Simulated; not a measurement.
**Mo5SiB2, response to strain**

Base system: Mo₅SiB₂ (space group I4/mcm, No. 140; a = 5.9981 Å, c = 11.0208 Å). Axes: x, y, z lie along a, b, c of the conventional cell.

Strains are applied to the cell and any free atomic positions relax; under biaxial strain the out-of-plane vector relaxes too.

Method: PBEsol (plane waves to 420 eV, PAW, without spin-orbit coupling).

Notes on the quantities. pressure: mean of the normal stresses, compression positive; energy relative to the base: free energy F.

```tsv
variant	pressure	energy relative to the base	space group	shortest interatomic distance
base	0.0 GPa	0 meV/atom	I4/mcm (No. 140)	2.061 Å
biaxial strain +0.62 %, plane normal [001], relaxed out of plane	-1.9 GPa	+1.3 meV/atom	I4/mcm (No. 140)	2.100 Å
biaxial strain +1.79 %, plane normal [001], relaxed out of plane	-5.2 GPa	+11 meV/atom	I4/mcm (No. 140)	2.184 Å
tensor shear ε_xy = +3.99 %	1.6 GPa	+36 meV/atom	Fmmm (No. 69)	1.939 Å
tensor shear ε_yz = +3.37 %	1.2 GPa	+31 meV/atom	C2/c (No. 15)	2.064 Å
```

Without a gap, meshes like the base's 9×9×9 leave anisotropic stresses uncertain by several tenths of a GPa, and small strain energies with them. No phonon test of stability was made. All final runs are without spin polarisation.

The program is a first-principles code.
